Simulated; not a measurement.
Start of a relaxation of hcp Ti (0 0 1) on Si0.75Ge0.25, ordered (1 1 1), Sb on 2 of 4 substrate sites at each interface (film strained to the substrate, started from cuts of the bulks and a machine-learned relaxation; slabs Ge8Sb4Si28 and Ti28, which can lie off the formulas), prepared with a machine-learned potential:

```
CELL_PARAMETERS angstrom
      7.82439     0.00000     0.00335
      3.91205     6.77603     0.00898
     -0.31340    -0.53777    24.91633
ATOMIC_POSITIONS crystal
  Ge 0.15387 0.40045 0.08536
  Ge 0.10664 0.92142 0.06358
  Ge 0.38063 0.79573 0.20337
  Ge 0.39030 0.29062 0.20210
  Ge 0.71030 0.13923 0.32789
  Ge 0.71219 0.63800 0.32876
  Ge 0.04093 0.48994 0.46878
  Ge 0.03695 0.99790 0.45729
  Sb 0.35245 0.82110 0.58880
  Sb 0.37765 0.29804 0.59425
  Si 0.52765 0.50366 0.07047
  Si 0.54225 0.92356 0.07159
  Sb 0.71985 0.12152 0.04137
  Sb 0.80383 0.57278 0.02783
  Si 0.24062 0.57619 0.02282
  Si 0.25099 0.12099 0.02545
  Si 0.88254 0.79822 0.19920
  Si 0.88032 0.28942 0.19835
  Si 0.04823 0.45852 0.17587
  Si 0.05418 0.95469 0.16475
  Si 0.55374 0.94985 0.16714
  Si 0.55059 0.46493 0.16593
  Si 0.20794 0.14396 0.33091
  Si 0.20622 0.64118 0.33123
  Si 0.36910 0.80839 0.30060
  Si 0.37150 0.30804 0.29934
  Si 0.88207 0.29935 0.29485
  Si 0.88226 0.80194 0.29512
  Si 0.54005 0.48571 0.45484
  Si 0.54779 0.98019 0.45645
  Si 0.70282 0.15246 0.42459
  Si 0.71086 0.64733 0.42645
  Si 0.20548 0.65150 0.42783
  Si 0.21412 0.15651 0.42744
  Si 0.88064 0.86892 0.59286
  Si 0.84421 0.36336 0.59898
  Si 0.00329 0.53495 0.57252
  Si 0.99425 0.05624 0.55357
  Si 0.58742 0.94416 0.55049
  Si 0.55805 0.46327 0.54893
  Ti 0.89918 0.07957 0.66856
  Ti 0.48913 0.16237 0.69589
  Ti 0.72436 0.74482 0.65527
  Ti 0.32201 0.91009 0.69469
  Ti 0.56974 0.47919 0.66815
  Ti 0.14681 0.64668 0.66493
  Ti 0.05577 0.34376 0.67764
  Ti 0.66710 0.25644 0.77027
  Ti 0.20506 0.41959 0.77021
  Ti 0.48889 0.95445 0.78302
  Ti 0.07069 0.11153 0.77211
  Ti 0.32971 0.67459 0.76881
  Ti 0.90367 0.83959 0.75186
  Ti 0.76798 0.55910 0.75686
  Ti 0.85616 0.09497 0.86768
  Ti 0.44367 0.22835 0.85932
  Ti 0.78547 0.80000 0.85174
  Ti 0.29921 0.94641 0.88284
  Ti 0.57498 0.52269 0.85087
  Ti 0.18782 0.65006 0.87506
  Ti 0.01898 0.34867 0.85231
  Ti 0.54769 0.38282 0.95619
  Ti 0.17529 0.37994 0.95163
  Ti 0.54835 0.00738 0.95702
  Ti 0.98088 0.16443 0.96277
  Ti 0.38469 0.77397 0.98652
  Ti 0.97007 0.81730 0.96198
  Ti 0.75192 0.59650 0.92262
```

Calculation: PBE (plane waves to 420 eV, PAW). Scalar-relativistic, without spin–orbit coupling; the runs are not spin-polarised. Its k-point mesh 4×4×1, Fermi–Dirac width 0.05 eV.

Held fixed: cell quantities a, b, gamma; free forces relaxed under 0.04 eV/Å.

**Question.** What does it relax into, and how much energy is released?

**Answer.** The energy falls by 9.157 eV, and the end has space group P1.

```
CELL_PARAMETERS angstrom
      7.82439     0.00002     0.00021
      3.91203     6.77551     0.08543
     -0.32325    -0.25048    24.58859
ATOMIC_POSITIONS crystal
  Ge 0.09676 0.39048 0.08053
  Ge 0.10131 0.99245 0.07067
  Ge 0.37267 0.81356 0.20442
  Ge 0.38076 0.32439 0.20265
  Ge 0.71409 0.14152 0.33118
  Ge 0.71806 0.64796 0.32871
  Ge 0.04953 0.48024 0.46435
  Ge 0.05209 0.98694 0.45765
  Sb 0.29739 0.74201 0.61813
  Sb 0.39991 0.31622 0.58031
  Si 0.55040 0.53685 0.06619
  Si 0.40209 0.03896 0.08255
  Sb 0.68870 0.14791 0.04712
  Sb 0.79447 0.72490 0.00771
  Si 0.21762 0.61114 0.03523
  Si 0.30855 0.22654 0.99489
  Si 0.87330 0.81712 0.19683
  Si 0.87411 0.31219 0.20147
  Si 0.04130 0.47779 0.17438
  Si 0.04103 0.98305 0.16723
  Si 0.53177 0.98800 0.17194
  Si 0.54786 0.48827 0.16360
  Si 0.21581 0.15125 0.33027
  Si 0.21191 0.64908 0.33468
  Si 0.37445 0.81558 0.30219
  Si 0.37760 0.32209 0.30034
  Si 0.88205 0.30881 0.29843
  Si 0.88713 0.81177 0.29480
  Si 0.56344 0.47343 0.45668
  Si 0.55072 0.97255 0.46427
  Si 0.71307 0.13999 0.42884
  Si 0.71821 0.64881 0.42658
  Si 0.22268 0.64430 0.43272
  Si 0.22412 0.14940 0.42701
  Si 0.87860 0.85236 0.59210
  Si 0.78653 0.23455 0.63266
  Si 0.99530 0.45053 0.56071
  Si 0.98831 0.08503 0.55081
  Si 0.54730 0.92551 0.56176
  Si 0.70010 0.42020 0.54522
  Ti 0.98634 0.93380 0.69728
  Ti 0.59796 0.03372 0.66501
  Ti 0.70230 0.61988 0.62962
  Ti 0.39381 0.82431 0.72297
  Ti 0.48809 0.42621 0.69702
  Ti 0.08662 0.54360 0.66170
  Ti 0.17702 0.14452 0.63216
  Ti 0.68816 0.13018 0.77421
  Ti 0.28892 0.22318 0.74128
  Ti 0.48958 0.93339 0.82465
  Ti 0.09135 0.03513 0.80117
  Ti 0.19379 0.62814 0.77402
  Ti 0.79242 0.73403 0.74751
  Ti 0.89129 0.34573 0.71875
  Ti 0.80477 0.23971 0.88612
  Ti 0.40502 0.33530 0.85383
  Ti 0.89962 0.83368 0.85354
  Ti 0.20084 0.11653 0.90969
  Ti 0.60192 0.52968 0.80270
  Ti 0.30030 0.73017 0.88032
  Ti 0.00118 0.42665 0.82642
  Ti 0.49600 0.42931 0.96275
  Ti 0.10744 0.52885 0.93091
  Ti 0.60386 0.03733 0.92934
  Ti 0.91409 0.32092 0.99606
  Ti 0.39392 0.84198 0.99839
  Ti 0.00423 0.92162 0.96545
  Ti 0.69807 0.63824 0.90409
```
